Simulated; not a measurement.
Al (fcc), Σ9 (114) [1-10] symmetric tilt. One Mg atom replaces one Al atom in a bicrystal of 34 atoms (one solute to 35 Å² of one boundary, a high coverage); atoms relaxed, cell held. Energies count from the site farthest from both boundaries, which lies only 3.9 Å away; negative means that the solute is drawn to the site. The cell is neutral. k-points: Γ-centred 3×11×2 mesh; occupations: Fermi-Dirac, 0.10 eV; spin polarisation not allowed. Scalar-relativistic, no spin-orbit coupling.

Sites tried, by distance from the nearest boundary plane (Å): 0.00, 0.00, 1.35, 1.38.

### Question
Does Mg segregate by PBE run with an electronic-structure code, and with what energy at each site?

### Answer
0.00 Å: -0.31 eV; 0.00 Å: 0.24 eV; 1.35 Å: 0.13 eV; 1.38 Å: -0.17 eV. The most favoured site tried binds it by 0.31 eV.
